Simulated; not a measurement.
# BaTe: energy against strain

BaTe (rock salt, Fm-3m, 44.070 Å³/atom at rest) under an equal strain ε in the (111) plane with the normal axis free, as in a coherent film. PBE in a plane-wave DFT program (PAW, default set), 420 eV, 8×8×8 Γ-centred mesh, Fermi-Dirac smearing 0.05 eV; ions are relaxed within the symmetry of each cell.

Here s stands for strain and y for E less E0.

| strain (%) | E less E0 (meV/atom) |
|---|---|
| -2.50 | ? |
| -1.25 | 1.95 |
| -0.83 | 0.85 |
| -0.42 | 0.22 |
| 0.00 | 0.00 |
| 0.42 | 0.21 |
| 0.83 | 0.83 |
| 1.25 | 1.86 |

**Question.** Fit y against s with a parabola, and predict the withheld value at s = -2.50.

**Answer.** Least squares gives y = 0.000 - 0.0275·s + 1.2192·s². Residuals (row less fit): 0.011, -0.013, -0.007, 0.000, 0.006, 0.013, -0.011; standard error 0.013 (degrees of freedom: 4). Twice the quadratic coefficient over the volume, 2 × 1.2192 meV × 10⁴ × 0.1602 / 44.070 Å³, is twice the biaxial elastic modulus of this plane = 89 ± 0.6 GPa. At the withheld row, y = 0.000 - 0.0275 × (-2.50) + 1.2192 × (-2.50)² = 7.689 meV/atom. The calculation gives 7.92 meV/atom, 0.231 meV/atom above the prediction (2.9 % of the range of y in the table). The row lies outside the fitted rows, so this is an extrapolation. From the scatter of the fitted rows alone, a prediction at this place has a standard error of 0.048 meV/atom, so the miss is 4.8 times that.

One order more, fitted to all 13 runs of the series, follows each within 0.01, so the miss is the next term of a smooth law. Rows are the converged runs of the series near zero and its far end; series whose fitted rows scatter by over a few per cent of the range, as at a crossing or softening among them, aren't shown in this form. Most that stay on the fit to the last digits aren't either.
